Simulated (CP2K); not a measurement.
## Several settings converged on the (110) slab of HfGe2 (cut from a parent of space group no. 63; 6 atoms in the cell)

```
CELL_PARAMETERS angstrom
      3.73404     0.00000     0.00000
      0.00000     7.68481     0.00000
      0.00000     0.00000    16.87701
ATOMIC_POSITIONS crystal
  Ge 0.25000 0.52754 0.48711
  Ge 0.75000 0.75154 0.51289
  Ge 0.75000 0.16986 0.44593
  Ge 0.25000 0.10922 0.55407
  Hf 0.25000 0.89913 0.41477
  Hf 0.75000 0.37996 0.58523
```

Base method: CP2K 2026.2 with LDA (Pade form), GPW, DZVP-MOLOPT-SR-GTH basis, GTH-PADE potentials (GTH_POTENTIALS).

Base settings: CUTOFF = 500 Ry; REL_CUTOFF = 50 Ry; SMEAR/METHOD = GAUSSIAN; SIGMA = 0.1 eV; KPOINTS/SCHEME = MONKHORST-PACK 4 2 1; GAMMA_CENTERED = T; XC_FUNCTIONAL = PADE; Ge/BASIS_SET = DZVP-MOLOPT-SR-GTH; Ge/POTENTIAL = GTH-PADE-q4; Hf/BASIS_SET = DZVP-MOLOPT-SR-GTH.

**The vacuum**

The mesh stays at the base's, so the ladder's end is converged at best in this setting alone.

Only quantities that move along the ladder and can be compared are tabulated; forces are left out, as grid noise moves with the cell.

```tsv
vacuum between outermost atoms (Å)	free energy less the last step's (meV/atom)
3.0	-224.17
4.0	-96.86
5.0	-43.57
6.0	-16.98
7.0	-5.20
8.0	-1.32
10.0	-0.10
12.0	-0.01
14.0	-0.01
17.0	0.00
20.0	0.00
25.0	0.01
30.0	0.00
```

Smallest vacuum between outermost atoms (Å) that holds the free energy within 0.5 meV/atom of the last step, with all finer ones: 10.0; the step before is off by 1.3 meV/atom.

**The k-point mesh**

Moved along: GAMMA_CENTERED.

Only quantities that move along the ladder and can be compared are tabulated.

| KPOINTS/SCHEME | free energy less the last step's (meV/atom) | largest difference of a force vector from the last step's (eV/Å) |
|---|---|---|
| MONKHORST-PACK 2 1 1 | 186.39 | 0.712 |
| MONKHORST-PACK 3 2 1 | 12.07 | 0.328 |
| MONKHORST-PACK 4 2 1 | -3.64 | 0.316 |
| MONKHORST-PACK 5 3 1 | -4.31 | 0.182 |
| MONKHORST-PACK 6 3 1 | -0.97 | 0.052 |
| MONKHORST-PACK 7 3 1 | -0.46 | 0.090 |
| MONKHORST-PACK 8 4 1 | 4.31 | 0.046 |
| MONKHORST-PACK 9 5 1 | 1.76 | 0.030 |
| MONKHORST-PACK 10 5 1 | 1.48 | 0.036 |
| MONKHORST-PACK 12 6 1 | -0.52 | 0.019 |
| MONKHORST-PACK 14 7 1 | -0.20 | 0.011 |
| MONKHORST-PACK 17 8 1 | 0.39 | 0.012 |
| MONKHORST-PACK 19 10 1 | 0.07 | 0.007 |
| MONKHORST-PACK 23 11 1 | 0.00 | 0.000 |

Coarsest KPOINTS/SCHEME that holds the forces within 0.005 eV/Å: not settled: the last two steps still differ by 0.007 eV/Å, over half the tolerance, so the ladder does not show it.

Coarsest KPOINTS/SCHEME that holds the free energy within 2 meV/atom of the last step, with all finer ones: MONKHORST-PACK 9 5 1; the step before is off by 4.3 meV/atom.

On the base run: the starting cell comes from a database of computed structures (which also holds hypothetical and non-ambient phases and stackings), without a prior relaxation at this level. The slab is cut from that crystal, and its faces are unrelaxed. Its lattice was rescaled by up to half a per cent. Spin polarisation is off, though cut faces can carry moments; the slab shows no gap. Values carry the incompleteness of an atom-centred basis. In the base run, forces exceed 1 eV/Å. Without a gap this mesh is coarse (it stands for a supercell whose shortest in-plane vector is 15 Å).

Left out of this page: 1 run of the series outside the window shown, repeating another row's setting, or not comparable.
